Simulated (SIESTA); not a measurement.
Worked example: self-consistent single point of K2CuH4 (I4/mmm, 7 atoms in the cell) in SIESTA.

Level of theory: GGA BLYP, numerical atomic orbitals DZP, PseudoDojo PBE standard norm-conserving potentials (rewritten from UPF to PSML) (SIESTA).

```yaml
crystal:
  lattice:
    - [-1.94142, 1.94142, 6.58704]
    - [1.94142, -1.94142, 6.58704]
    - [1.94142, 1.94142, -6.58704]
  atoms:
    - { symbol: K, position: [0.36189, 0.36189, 0.00000] }
    - { symbol: K, position: [0.63811, 0.63811, 0.00000] }
    - { symbol: Cu, position: [0.00000, 0.00000, 0.00000] }
    - { symbol: H, position: [0.12627, 0.12627, 0.00000] }
    - { symbol: H, position: [0.87373, 0.87373, 0.00000] }
    - { symbol: H, position: [0.00000, 0.50000, 0.50000] }
    - { symbol: H, position: [0.50000, 0.00000, 0.50000] }
```

Reference input (self-consistent single point, DFT, LDA PW92, numerical atomic orbitals DZP, PseudoDojo LDA standard norm-conserving potentials (rewritten from UPF to PSML)): XC.functional = LDA; XC.authors = PW92; potentials = PseudoDojo LDA standard; PAO.BasisSize = DZP; PAO.EnergyShift = 0.01 Ry; MeshCutoff = 400 Ry; kgrid.MonkhorstPack = 11 11 11; OccupationFunction = MP; OccupationMPOrder = 1; ElectronicTemperature = 100 meV; MaxSCFIterations = 150; SCF.Mixer.Method = Broyden. This run's input differs from it in these lines:

```diff
@@ -1,2 +1,2 @@
-# files in the folder: K.psml Cu.psml H.psml (PseudoDojo LDA standard)
+# files in the folder: K.psml Cu.psml H.psml (PseudoDojo PBE standard)
 SystemName  K2CuH4
@@ -28,4 +28,4 @@
 
-XC.functional                LDA
-XC.authors                   PW92
+XC.functional                GGA
+XC.authors                   BLYP
 PAO.BasisSize                DZP
```

Output, abridged:

```
        iscf     Eharris(eV)        E_KS(eV)     FreeEng(eV)     dDmax    Ef(eV) dHmax(eV)
   scf:    1    -6314.850238    -6676.884624    -6676.884863  1.253611  0.284154 97.511007
   scf:    2    -6733.716446    -6830.986574    -6830.986844  1.251284 -7.001407 39.709169
   scf:    3    -6851.699736    -6842.134392    -6842.135206  0.320966 -5.824277 24.076749
   scf:    4    -6796.916969    -6836.202692    -6836.201027  0.771354 -2.073392 28.677746
   scf:    5    -6840.446892    -6848.498075    -6848.497031  0.542272 -4.357344 10.704933
   [... 6 lines left out ...]
   scf:   12    -6850.157937    -6850.157932    -6850.158083  0.001059 -3.611614  0.000869
   scf:   13    -6850.157935    -6850.157933    -6850.158083  0.000343 -3.611705  0.000596
   scf:   14    -6850.157935    -6850.157934    -6850.158083  0.000149 -3.611753  0.000399
   scf:   15    -6850.157935    -6850.157934    -6850.158083  0.000085 -3.611779  0.000263
SCF Convergence by DM+H criterion
max |DM_out - DM_in|         :     0.0000851801
max |H_out - H_in|      (eV) :     0.0002630927
SCF cycle converged after 15 iterations

Using DM_out to compute the final energy and forces

siesta: E_KS(eV) =            -6850.1579

siesta: E_KS - E_eggbox =     -6850.1579

siesta: Atomic forces (eV/Ang):
     1   -0.000011   -0.000011   -0.057176
     2    0.000011    0.000011    0.057176
     3    0.000000    0.000000    0.000000
     4   -0.000038   -0.000038    0.155283
     5    0.000038    0.000038   -0.155283
     6    0.000000   -0.000000    0.000000
     7   -0.000000    0.000000    0.000000
   Tot    0.000000    0.000000   -0.000000
   Max    0.155283
   Res    0.051067    sqrt( Sum f_i^2 / 3N )
   Max    0.155283    constrained

   [... lines left out ...]
siesta: FreeEng =     -6850.158083
siesta: Cell volume =         99.309667 Ang**3
siesta:          13.48818605         20.59231743  kBar
   [... lines left out ...]
   7  1.398   1.286   0.016   0.044   0.023   0.028

mulliken: Qtot =       41.000

Mulliken Atomic Populations:
Atom #   charge [q] valence [e]  Species
     1     0.674243    8.325757  K
     2     0.674243    8.325757  K
     3     0.392294   18.607706  Cu
     4    -0.472767    1.472767  H
     5    -0.472767    1.472767  H
     6    -0.397623    1.397623  H
     7    -0.397623    1.397623  H
 Total    -0.000000
```

The run converged in 15 iterations. Against the reference run the pressure goes from -3.72 to 1.35 GPa and the largest force, on the H atoms above and below Cu along the long axis, turns round: from 0.197 eV/Å towards Cu to 0.155 eV/Å away from it. The full log also holds: “xc_check: WARNING: Pseudopotential generated with GGA PBE functional”.

The starting cell comes from a database of computed structures (which also holds hypothetical and non-ambient phases and stackings), without a prior relaxation at this level. Spin polarisation is off, although the cell has an odd number of electrons (41) and Cu is formally Cu(II), d⁹: a magnetic state, which may lie lower, was not tried. Values carry the incompleteness of an atom-centred basis.

Cost on one core of a shared machine: roughly 3 min.
